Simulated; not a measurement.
Consider the following.

```
CELL_PARAMETERS angstrom
      3.60566     0.00000     0.00000
      0.00000     3.60566     0.00000
      0.00000     0.00000     3.60566
ATOMIC_POSITIONS crystal
  Tl 0.00000 0.00000 0.00000
  Br 0.50000 0.50000 0.50000
```

Method: PBEsol+D3BJ with spin-orbit coupling, rigid bands (plane waves, PAW). Condition of this run: hydrostatic pressure 10 GPa (the target of the relaxation). Geometry: cell and atoms relaxed with PBEsol+d3bj, then loaded as said.

Problem. Is this a good metal at this level?

Solution. No. No gap is resolved, and few carriers conduct, as in a semimetal or a zero-gap semiconductor. N(E_F) = 0.080 states/eV a cell at 300 K and the Drude plasma energy along the best axis is 1.21 eV, against 9 to 13 eV for Cu, Ag and Al at such levels.
